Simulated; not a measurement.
Start from BN in the zinc blende structure (space group F-43m, No. 216; a = 3.625 Å). Axes: x, y, z lie along the cube axes.

All numbers come from PBE, PAW, 420 eV (scalar-relativistic without spin-orbit coupling).

Strains are applied to the cell and any free atomic positions relax.

One change was made to it. Results:

The band gap decreases by 0.05 eV (4.46 eV → 4.41 eV); the smallest direct gap falls by 0.05 eV to 8.74 eV.

Q: Name the change that was made.
(A) uniaxial strain ε_zz = +0.50 %
(B) uniaxial strain ε_zz = +2.00 %
(C) uniaxial strain ε_zz = −1.00 %

A: A, uniaxial strain ε_zz = +0.50 %. For comparison, the band gap in the other runs: uniaxial strain ε_zz = −1.00 % gives 4.29 eV; uniaxial strain ε_zz = +2.00 % gives 4.27 eV.

Stability against distortions was not tested.
